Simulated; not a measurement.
Worked example: self-consistent single point of AuAl₂ (I4mm, 3 atoms in the cell) in the unnamed code

Level of theory: PBE (plane waves, PAW; the unnamed code).

The input file:

Unnamed-code input:
```yaml
# AuAl2
crystal:
  lattice:
    - [0.000000, 3.015000, 3.015000]
    - [3.015000, 0.000000, 3.015000]
    - [3.015000, 3.015000, 0.000000]
  atoms:
    - { symbol: Al, position: [0.250000, 0.250000, 0.250000] }
    - { symbol: Al, position: [0.750000, 0.750000, 0.750000] }
    - { symbol: Au, position: [0.008292, 0.008292, -0.008292] }
basis:
  ecutwfc: 420.0
kpoints:
  mp_grid:
    grid: [10, 10, 10]
hamiltonian:
  xc: pbe
  pseudopotentials:
    kind: paw
scf:
  occupations:
    method: fermi_dirac
    width: 0.1
output:
  forces: true
  eigenvalues: true
  stress: true
```

Output (repeated stretches shortened):

```
WARN dft: RAYON_NUM_THREADS=1 ignored (pool sized by the plan → 1); use --threads N
Pseudopotentials: kind: paw
Pseudopotential: Al, paw, valence charge 3
Pseudopotential: Au, paw, valence charge 19
Crystal: 3 atoms, lattice volume = 54.814 Å³
Basis set: ecut = 420 eV, 1067 PW (Γ), exchange–correlation on 60×60×60 points (8 copies of the dense FFT grid, shifted against one another)
Bands: 17, of which v1, the nominal top of the filled ones, is band 13 counted from 1 (12 counted from 0)
Symmetry: 8 space group operations
Space group: I4mm (ITA 107), of the structure as read, at distance tolerance 3.8e-5 Å
k-points: 102 of 1000 (time reversal used)
Initial density: superposition of atomic densities (neutral atoms: chi_scale 0, normalization atom), corrected by the library's trained network
Initial wavefunctions: pseudopotential atomic-orbital guess
Eigensolver: davidson
Functional: x = pbe(κ = 0.804, μ = 0.2195149727645171), c = pbe(β = 0.06672455060314922)
SCF iter   1: F=—  HF=-14225.635368 eV  |F-HF|=—  |Δ(HF+E_count)|=         —  Δρ=2.62e-3  dr2=3.47e-3  ethr=1.77e-3  ⟨swp⟩=5.2  Hψ=8734  notcnv=0
all-band conjugate gradients solve this SCF's bands
preconditioner: auto → Kerker (q_TF=auto, 2.394 Å⁻¹)
SCF iter   2: F=—  HF=-14225.635822 eV  |F-HF|=—  |Δ(HF+E_count)|=   4.55e-4  Δρ=1.20e-3  dr2=7.82e-4  ethr=1.39e-5  ⟨swp⟩=2.3  Hψ=3214  notcnv=0
SCF iter   3: F=—  HF=-14225.636191 eV  |F-HF|=—  |Δ(HF+E_count)|=   3.69e-4  Δρ=6.24e-4  dr2=2.84e-4  ethr=3.13e-6  ⟨swp⟩=1.1  Hψ=1743  notcnv=0
SCF iter   4: F=—  HF=-14225.636374 eV  |F-HF|=—  |Δ(HF+E_count)|=   1.83e-4  Δρ=1.38e-4  dr2=1.88e-5  ethr=1.14e-6  ⟨swp⟩=2.0  Hψ=2485  notcnv=0
SCF iter   5: F=—  HF=-14225.636346 eV  |F-HF|=—  |Δ(HF+E_count)|=   2.80e-5  Δρ=5.01e-5  dr2=2.58e-6  ethr=7.52e-8  ⟨swp⟩=2.0  Hψ=2519  notcnv=0
SCF iter   6: F=—  HF=-14225.636347 eV  |F-HF|=—  |Δ(HF+E_count)|=   8.84e-7  Δρ=1.36e-5  dr2=1.03e-7  ethr=4.00e-10  ⟨swp⟩=4.2  Hψ=8971  notcnv=0
SCF iter   7: F=-14225.636347 eV  HF=-14225.636347 eV  |F-HF|=1.51e-10  |Δ(HF+E_count)|=   1.92e-8  Δρ=1.38e-6  dr2=7.33e-10  ethr=4.00e-10  ⟨swp⟩=4.1  Hψ=5585  notcnv=0
SCF 1 converged in 7 iterations: F = -14225.636347 eV  dr2 = 7.33e-10
SCF converged after 7 iterations
Free energy (F): -14225.636347 eV
Harris-Foulkes:  -14225.636347 eV  (|F-HF|=1.51e-10)
Internal energy: -14225.608366 eV  (E = F + TS)
E sigma→0 (E₀):  -14225.622357 eV
Entropy (-TS):   -0.027981 eV (-9.327 meV/atom)
Fermi energy:    11.044385 eV
--- Per-component energies (eV) ---
  E_band       = -378.444622
  E_kinetic    = 649.591568
  E_local      = -2983.362681  (includes V_loc(G=0)·N_el)
  E_nonlocal   = 88.503453
  E_hartree    = 1283.515995
  E_xc         = -309.226256
  E_vxc        = -335.632999  (∫ρ·V_xc dr)
  E_paw        = -10638.285193  (= ΣΔE_a)
  E_vpaw       = -364.578611  (= ΣTr[D̂ρ^β])
  E_aug_tail   = 0.001413  (compensation charges beyond the density's cutoff)
  E_ewald      = -2316.346665
  E_smearing   = -0.027981  (= −TS)
  E_closure    = 0.000000  (closes the sum)
  Σ components = -14225.636347   (vs F -14225.636347, Δ=0.00e0)
--- Forces (eV/Å), atoms counted from 1 ---
  atom   1  Al    -0.00000000     0.00000000     0.19796484
  atom   2  Al     0.00000000     0.00000000     0.19796484
  atom   3  Au     0.00000000     0.00000000    -0.39594627
  max |Σ_I F_I| component: 1.66e-5 eV/Å
--- Stress (GPa, compression-positive) ---
        1.855333       0.000000       0.000000
        0.000000       1.855333       0.000000
        0.000000      -0.000000       1.757454
  P = ⅓ Tr σ = 1.8227 GPa (18.227 kbar)
  The stress holds the Pulay correction. Without it, at fixed plane waves, as pw.x and ABINIT print it: P = 1.7713 GPa
--- Band table (eV; the first three rows and the last of 102) ---
  k-point 0: bands = ["-96.0879", "-47.4742", "-47.4742", "-47.4727", "0.6046", "4.5305", "4.5355", "4.5355", "5.4735", "5.4757", "13.1770", "13.9781", "13.9781", "13.9935", "14.9066", "14.9074", "14.9074"]
  k-point 1: bands = ["-96.0879", "-47.4743", "-47.4742", "-47.4727", "0.7343", "4.4900", "4.5650", "4.5680", "5.4667", "5.4689", "12.1171", "13.3718", "13.4717", "13.5145", "15.4456", "15.4487", "16.0246"]
  k-point 2: bands = ["-96.0879", "-47.4745", "-47.4743", "-47.4728", "1.1128", "4.3889", "4.6441", "4.6470", "5.4620", "5.4643", "10.0315", "12.7360", "12.7363", "13.6248", "15.5352", "15.5497", "15.8774"]
  k-point 101: bands = ["-96.0879", "-47.4746", "-47.4746", "-47.4737", "3.8273", "4.0437", "4.8669", "5.3299", "5.3299", "5.7703", "6.0862", "8.9715", "8.9715", "12.2341", "13.1368", "18.6419", "20.7155"]
```

The run converged in 7 iterations.

The starting cell has typed, rounded lattice constants, without a prior relaxation at this level. Its lattice was rescaled by up to half a per cent. One atom was moved a little off its site on purpose. Spin-orbit coupling is off. The unnamed code's pressure includes its estimate of the finite-basis (Pulay) stress.
